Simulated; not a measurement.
CsSnI3, response to strain

Start from CsSnI₃ in the cubic perovskite structure (space group Pm-3m, No. 221).

```yaml
crystal:
  lattice:
    - [6.03051, 0.00000, 0.00000]
    - [0.00000, 6.03051, 0.00000]
    - [0.00000, 0.00000, 6.03051]
  atoms:
    - { symbol: Cs, position: [0.00000, 0.00000, 0.00000] }
    - { symbol: Sn, position: [0.50000, 0.50000, 0.50000] }
    - { symbol: I, position: [0.50000, 0.00000, 0.50000] }
    - { symbol: I, position: [0.00000, 0.50000, 0.50000] }
    - { symbol: I, position: [0.50000, 0.50000, 0.00000] }
```

Strains are applied to the cell and any free atomic positions relax.

All numbers come from Kohn–Sham DFT with the LDA functional, run with PAW and 420 eV plane waves, no SOC.

Notes on the quantities. energy relative to the base: free energy F.

```csv
change,shortest interatomic distance,energy relative to the base
base,3.015 Å,0 meV/atom
isotropic strain +0.60 %,3.033 Å,(withheld)
isotropic strain +1.80 %,3.070 Å,(withheld)
isotropic strain +2.40 %,3.088 Å,(withheld)
isotropic strain +3.00 %,3.106 Å,+21 meV/atom
```

What belongs in the blanks?


- isotropic strain +0.60 %, energy relative to the base: +0.9 meV/atom
- isotropic strain +1.80 %, energy relative to the base: +7.9 meV/atom
- isotropic strain +2.40 %, energy relative to the base: +14 meV/atom

No phonon test of stability was made. The final runs are not spin-polarised. Many cubic perovskites are stable only at high temperature; tilts and polar distortions were not tested.
